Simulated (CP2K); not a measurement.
CP2K is run on GaP (P1, 2 atoms in the cell), and the run fails. The aim is a self-consistent single point with DFT PBE, GPW, DZVP-MOLOPT-SR-GTH basis, GTH-PBE potentials (GTH_POTENTIALS).

Cell that was meant: a = 3.8549 Å, b = 3.8549 Å, c = 3.8549 Å, α = 60.00°, β = 60.00°, γ = 60.00°.

Part of the input:

```
    &SCF
      SCF_GUESS ATOMIC
      EPS_SCF 1E-6
      MAX_SCF 3
      ADDED_MOS 4
      &DIAGONALIZATION
        ALGORITHM STANDARD
```

The program printed (abridged):

```
 SCF WAVEFUNCTION OPTIMIZATION

  Step     Update method      Time    Convergence         Total energy    Change
     1 NoMix/Diag. 0.30E+00      -     1.38275231       -81.3146113105 -8.13E+01
     2 Broy./Diag. 0.30E+00      -     0.03203892       -81.1208990696  1.94E-01
     3 Broy./Diag. 0.30E+00      -     0.11162912       -81.1060150938  1.49E-02
  Leaving inner SCF loop after reaching     3 steps.

  Overlap energy of the core charge distribution:               0.00000000052743
  Self energy of the core charge distribution:               -113.69477796600728
  Core Hamiltonian energy:                                     32.87184435729428
   [... lines left out ...]
  Total energy:                                               -81.10601509376163
   [... lines left out ...]
 * [ABORT]                                                                     *
 *  \___/     SCF run NOT converged. To continue the calculation regardless,   *
 *    |             please set the keyword IGNORE_CONVERGENCE_FAILURE.         *
 *  O/|                                                                        *
 * /| |                                                                        *
 * / \                                                            qs_scf.F:702 *
 *******************************************************************************

 ===== Routine Calling Stack =====

            4 scf_env_do_scf
            3 qs_energies
            2 qs_forces
            1 CP2K
Abort(1) on node 0 (rank 0 in comm 0): application called MPI_Abort(MPI_COMM_WORLD, 1) - process 0
```

Q: What caused this, and what should be changed?

A: The fault is an iteration limit that is too low. The loop is cut before its threshold is met, so whatever is printed at the end is not self-consistent. To fix it, raise the limit, or leave it to the default. The run ended unconverged after 3 iterations.

An input that runs soundly differs in these lines (not the only fix; some lines may just follow from the change or write a value another way):
```diff
-      MAX_SCF 3
+      MAX_SCF 100
```

With that input, the run converged in 14 iterations: free energy E − TS -2209.7989 eV; top of the valence band (on the code's own zero) 4.63 eV; gap on the k-point mesh 1.70 eV; pressure 3.03 GPa; largest force (vector length) 0.585 eV/Å (DFT PBE, GPW, DZVP-MOLOPT-SR-GTH basis, GTH-PBE potentials (GTH_POTENTIALS)).

On the sound input: the starting cell comes from a database of computed structures (which also holds hypothetical and non-ambient phases and stackings), without a prior relaxation at this level. Its atoms were displaced at random from the sites of space group no. 216. Values carry the incompleteness of an atom-centred basis. With a pressure of about 3 GPa the cell is away from its equilibrium volume at this level.
